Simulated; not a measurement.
An input for TiS2 on TiS2 (TiS2 octahedral (1T); facing S atop S, which symmetry holds and which is mostly a maximum against sliding):

Input:
```yaml
crystal:
  lattice:
    - [3.371984323, 0.0, 0.0]
    - [-1.685992161, 2.920224084, 0.0]
    - [0.0, 0.0, 26.82]
  atoms:
    - { symbol: S, position: [0.6666667, 0.3333333, 0.3355705] }
    - { symbol: Ti, position: [0.0, 0.0, 0.3888889] }
    - { symbol: S, position: [0.3333333, 0.6666667, 0.4422073] }
    - { symbol: S, position: [0.3333333, 0.6666667, 0.5577927] }
    - { symbol: Ti, position: [0.6666667, 0.3333333, 0.6111111] }
    - { symbol: S, position: [0.0, 0.0, 0.6644295] }
  symmetry: { detect: true }
basis:
  ecutwfc: 420
  ecutrho_ratio: 4
  xc_grid: 2
kpoints:
  mp_grid: { grid: [15, 15, 1] }
hamiltonian:
  xc: pbe
  dispersion: d3bj
  pseudopotentials: { kind: paw }
scf:
  n_extra_bands: 15
  occupations: { method: fermi_dirac, width: 0.05 }
output:
  forces: true
  eigenstates:
    kpoints:
      - [0.0, 0.0, 0]
      - [0.333333, 0.333333, 0]
      - [-0.5, 0.0, 0]
      - [0.166667, 0.166667, 0]
    e_range: [-3, 3.5]
    localisation: true
efield:
  axis: 3
  dipole_correction: true
relax:
  f_tol: 0.012
  max_steps: 80
```

Computed with PBE+D3(BJ) (plane waves to 420 eV, PAW). No spin–orbit coupling; the runs are not spin-polarised. Its k-point mesh 15×15×1, Fermi–Dirac width 0.05 eV. A dipole correction is on.

**Question.** Write the closing report of this run, without the band table and long remarks, to eight decimals at most.

**Answer.** 
```
SCF converged after 6 iterations
Free energy (F): -8617.241696 eV
Harris-Foulkes:  -8617.241696 eV  (|F-HF|=1.18e-8)
Internal energy: -8617.236227 eV  (E = F + TS)
E sigma→0 (E₀):  -8617.238961 eV
Entropy (-TS):   -0.005469 eV (-0.912 meV/atom)
Fermi energy:    0.078351 eV
Dipole field:    D = 0.000000 V/Å  (p = -0.000001 e·Å, saw-weighted, corrected)
Work function:   Φ+ = 5.8315 eV   Φ− = 5.8315 eV
Levels:          The Fermi level and band energies are counted from a zero that moves with the ramp; work functions are not
--- Per-component energies (eV) ---
  E_band       = -798.521939
  E_kinetic    = 972.300580
  E_local      = -35155.891318  (includes V_loc(G=0)·N_el)
  E_nonlocal   = 125.525160
  E_hartree    = 17106.509244
  E_xc         = -585.390045
  E_vxc        = -596.206592  (∫ρ·V_xc dr)
  E_paw        = -4493.765073  (= ΣΔE_a)
  E_vpaw       = -357.245473  (= ΣTr[D̂ρ^β])
  E_aug_tail   = 0.000273  (compensation charges beyond the density's cutoff)
  E_efield     = 0.000000  (sawtooth field / dipole correction)
  E_vefield    = 0.000000  (∫n·V_field dr)
  E_ewald      = 13415.388338
  E_disp       = -1.913385  (pairwise vdW)
  E_smearing   = -0.005469  (= −TS)
  E_closure    = 0.000000  (closes the sum)
  Σ components = -8617.241696   (vs F -8617.241696, Δ=0.00e0)
--- Forces (eV/Å), atoms counted from 1 ---
  atom   1  S     0.00000000    0.00000000    -0.00218425
  atom   2  Ti     0.00000000     0.00000000     0.00515576
  atom   3  S      0.00000000     0.00000000    -0.00233398
  atom   4  S     0.00000000    0.00000000     0.00233413
  atom   5  Ti    0.00000000    0.00000000    -0.00515654
  atom   6  S      0.00000000     0.00000000     0.00218501
  max |Σ_I F_I| component: 1.22e-7 eV/Å
--- Relaxed structure (5 steps of the walk, 5 accepted, 0 SCFs on fresh bases) ---
  F+E_penalty+E_count = -8617.24169599 eV   max|allowed force component| = 5.157e-3 eV/Å
  atoms:
    - { symbol: S, position: [0.66666667, 0.33333333, 0.33260660] }
    - { symbol: Ti, position: [0.0, 0.0, 0.38603784] }
    - { symbol: S, position: [0.33333333, 0.66666667, 0.43902762] }
    - { symbol: S, position: [0.33333333, 0.66666667, 0.56097238] }
    - { symbol: Ti, position: [0.66666667, 0.33333333, 0.61396216] }
    - { symbol: S, position: [0.0, 0.0, 0.66739339] }
```

Cost: around 50 core-seconds (rough).
